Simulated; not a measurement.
```xyz
40
Lattice="4.0540 0.0000 0.0000 0.0000 5.7322 0.0000 0.0000 0.0000 39.8825" Properties=species:S:1:pos:R:3 pbc="T T T"
Zn     0.0000     0.0829     0.0114
S      2.0270     1.4311    -0.0123
Zn     2.0270     2.9403     1.8389
S      0.0000     4.3107     1.8607
Zn     0.0000     0.0742     3.7252
S      2.0270     1.4446     3.7034
Zn     2.0270     2.9489     5.5527
S      0.0000     4.2972     5.5764
Zn     0.0000    -0.0311     7.4905
Se     2.0270     1.4272     7.5244
Zn     2.0270     2.8503     9.5568
Se     0.0000     4.2895     9.5406
Zn     0.0000    -0.0125    11.5703
Se     2.0270     1.4204    11.5808
Zn     2.0270     2.8568    13.6047
Se     0.0000     4.2897    13.6007
Zn     0.0000    -0.0088    15.6277
Se     2.0270     1.4242    15.6308
Zn     2.0270     2.8585    17.6567
Se     0.0000     4.2915    17.6557
Zn     0.0000    -0.0071    19.6825
Se     2.0270     1.4259    19.6835
Zn     2.0270     2.8593    21.7101
Se     0.0000     4.2924    21.7096
Zn     0.0000    -0.0068    23.7365
Se     2.0270     1.4263    23.7370
Zn     2.0270     2.8590    25.7642
Se     0.0000     4.2920    25.7631
Zn     0.0000    -0.0076    27.7900
Se     2.0270     1.4254    27.7910
Zn     2.0270     2.8573    29.8189
Se     0.0000     4.2903    29.8159
Zn     0.0000    -0.0093    31.8419
Se     2.0270     1.4236    31.8460
Zn     2.0270     2.8536    33.8763
Se     0.0000     4.2864    33.8658
Zn     0.0000    -0.0158    35.8898
Se     2.0270     1.4235    35.9061
Zn     2.0270     2.8349    37.9561
Se     0.0000     4.2933    37.9223
```

Methods: PBE (plane waves to 420 eV, PAW); HSE06 (plane waves to 420 eV, PAW). Geometries and values that name no level are of the first. Scalar-relativistic, without spin–orbit coupling; PBE gaps are too small against experiment. Its k-point mesh 6×4×1, Fermi–Dirac width 0.01 eV. HSE06 ran on meshes of its own (5×4×5); its edges and gaps are taken over the mesh and over extra points off it, mostly where PBE has its edges.

Q: This cell holds two materials in layers. Name them, and give its gap and band alignment.

A: A (110) superlattice of 4 layers of ZnS and 16 of ZnSe (both in the zinc blende type), in-plane lattice that of ZnSe; the cell holds Zn20S4Se16. Offsets are the edge of ZnSe less that of ZnS.
The strain of bulk ZnS held on this lattice, in plane and along the normal comes out as +5.32 %, then -3.03 % and the PBE gap of the superlattice over the mesh and listed points off it is 1.15 eV. The valence offset, ZnSe less ZnS (PBE) comes out as +0.29 eV. The conduction offset, ZnSe less ZnS (PBE) comes out as +0.07 eV, the valence offset, ZnSe less ZnS (HSE06 edges on the PBE line-up) comes out as +0.35 eV and the conduction offset, ZnSe less ZnS (HSE06 edges on the PBE line-up) is +0.08 eV.
